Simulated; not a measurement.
Starting structure for F on the 1x1 (111) surface of fcc Ag, one in a 2x1 cell, started at the site 'bridge Ag-Ag (span 2.9 Å)'.

```
CELL_PARAMETERS angstrom
      5.86677     0.00000     0.00000
     -1.46669     2.54038     0.00000
      0.00000     0.00000    26.50000
ATOMIC_POSITIONS crystal
  Ag 0.16667 0.66667 0.36572
  Ag 0.66667 0.66667 0.36572
  Ag 0.33333 0.33333 0.45551
  Ag 0.83333 0.33333 0.45551
  Ag 0.00000 0.00000 0.54449
  Ag 0.50000 0.00000 0.54449
  Ag 0.16667 0.66667 0.63428
  Ag 0.66667 0.66667 0.63428
  F  0.16667 0.16667 0.68937
```

These are PBE (plane waves to 420 eV, PAW) values and carry that method's errors.

Set-up: 9 atoms, 7.1 Å thick at the start under the adsorbate (thin: gaps and levels are the slab's own); mesh 6x12x1; 0.1 eV smearing; dipole correction on; 4 atoms held, the rest relaxed; held to the start's symmetry, so lower structures may exist; no spin, no spin-orbit, no U, no dispersion correction. Held atoms (counted from 1): 1, 2, 3, 4.

### Question
Which atoms move most when this structure relaxes, how far, and what energy is gained?

### Answer
the energy falls by 0.50 eV. At the end it is bonded to 3 Ag. In PBE it is, or lies within 0.03 eV of, the lowest of the starts that converged. Moves over a fifth of the largest (Å, atoms counted from 1):

```
atom    Δx    Δy    Δz
----  ----  ----  ----
F9    0.87  0.50  0.01
```

Path of the relaxation:

```tsv
step	E − E_final (eV)	largest force component (eV/Å)
1	0.497	2.241
2	0.325	0.590
4	0.264	0.192
5	0.196	0.311
6	0.088	0.273
7	0.025	0.147
9	0.002	0.029
10	0.000	0.013
```
